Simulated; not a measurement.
Worked example: zone-centre phonon calculation of NiRh (R-3m, 2 atoms in the cell).

Computed with LDA (PW92), default PAW files made with PBE (plane waves).

```
NiRh
1.0
    1.31807     0.76099     4.12404
   -1.31807     0.76099     4.12404
    0.00000    -1.52198     4.12404
Ni Rh
1 1
Direct
  0.00000   0.00000   0.00000
  0.50000   0.50000   0.50000
```

Reference input (self-consistent single point, DFT, LDA (PW92), plane waves, default PAW files made with PBE): basis.ecutwfc = 30.9 Ry; kpoints.mp_grid.grid = 14 14 14; hamiltonian.xc = lda; hamiltonian.pseudopotentials = {kind: paw} (the program's default PAW files); scf.occupations.method = gaussian; scf.occupations.width = 0.0073 Ry. This run's input differs from it in these lines:

Input:
```diff
@@ -17,7 +17,5 @@
 scf:
-  occupations: { method: gaussian, width: 0.0073 Ry }
-output:
-  forces: true
-  eigenvalues: true
-  stress: true
+  occupations: { method: gaussian, width: 0.0037 Ry }
+phonons:
+  method: dfpt
```

Log, with long lists cut:

```
SCF iter   1: F=—  HF=-12051.836624 eV  |F-HF|=—  |Δ(HF+E_count)|=         —  Δρ=1.62e-2  dr2=4.54e-2  ethr=1.77e-3  ⟨swp⟩=5.5  Hψ=64198  notcnv=0
all-band conjugate gradients solve this SCF's bands
preconditioner: auto → none
SCF iter   2: F=—  HF=-12051.831322 eV  |F-HF|=—  |Δ(HF+E_count)|=   5.30e-3  Δρ=1.24e-2  dr2=6.38e-2  ethr=1.30e-4  ⟨swp⟩=2.8  Hψ=32833  notcnv=0  defer=196
   [... lines left out ...]
SCF iter   6: F=—  HF=-12051.825982 eV  |F-HF|=—  |Δ(HF+E_count)|=   6.39e-6  Δρ=3.45e-5  dr2=6.64e-8  ethr=6.86e-9  ⟨swp⟩=2.5  Hψ=28465  notcnv=0  defer=196
SCF iter   7: F=—  HF=-12051.825982 eV  |F-HF|=—  |Δ(HF+E_count)|=   3.32e-9  Δρ=7.77e-6  dr2=5.62e-9  ethr=1.90e-10  ⟨swp⟩=2.2  Hψ=28741  notcnv=0  defer=196
SCF iter   8: F=—  HF=-12051.825982 eV  |F-HF|=—  |Δ(HF+E_count)|=  2.60e-10  Δρ=9.10e-7  dr2=1.64e-10  ethr=1.61e-11  ⟨swp⟩=1.0  Hψ=16166  notcnv=0  defer=196
SCF iter   9: F=-12051.825982 eV  HF=-12051.825982 eV  |F-HF|=0.00e0  |Δ(HF+E_count)|=    0.00e0  Δρ=1.26e-7  dr2=2.13e-12  ethr=1.00e-12  ⟨swp⟩=5.9  Hψ=79665  notcnv=0
SCF 1 converged in 9 iterations: F = -12051.825982 eV  dr2 = 2.13e-12
DFPT response loops at Γ: preconditioner auto → Kerker (q_TF=auto, 2.889 Å⁻¹) (partly filled bands, converged f_vac=0.000) …
Free energy (F): -12051.825982 eV
Internal energy: -12051.821072 eV  (E = F + TS)
E sigma→0 (E₀):  -12051.823527 eV
Entropy (-TS):   -0.004909 eV (-2.455 meV/atom)
Fermi energy:    19.885115 eV
--- Phonons (Γ-DFPT): 4 representative perturbations + reference, on 744 of 2744 k-points (Σ response iterations 13) ---
  k mesh reduced under 2 symmetry operations, with k and −k counted as one. Each operation leaves every solved perturbation unchanged …
  ASR residual: 9.947e-5 → 0.000e0 eV/Å²; symmetrization residual: 1.386e-4 eV/Å²
  ASR residual per site (eV/Å²): 9.95e-5 9.05e-5
  Γ frequencies (cm⁻¹): 0.00 0.00 0.00 151.63 151.63 257.22
  non-analytic LO–TO correction: not included (Born effective charges unavailable; polar crystals: no LO–TO splitting at Γ)
```

The run converged in 9 iterations. 

Summary of the result:
- Free energy E − TS (on the zero of these files): -12051.8260 eV
- Fermi level (on the code's own zero): 19.89 eV
- Zone-centre frequencies (cm⁻¹; negative means imaginary): 0, 0, 0, 152, 152, 257

The starting cell comes from a database of computed structures (which also holds hypothetical and non-ambient phases and stackings), without a prior relaxation at this level. Its lattice was rescaled by up to half a per cent. Spin polarisation is off.

Cost on one core of a shared machine: roughly 6 min.
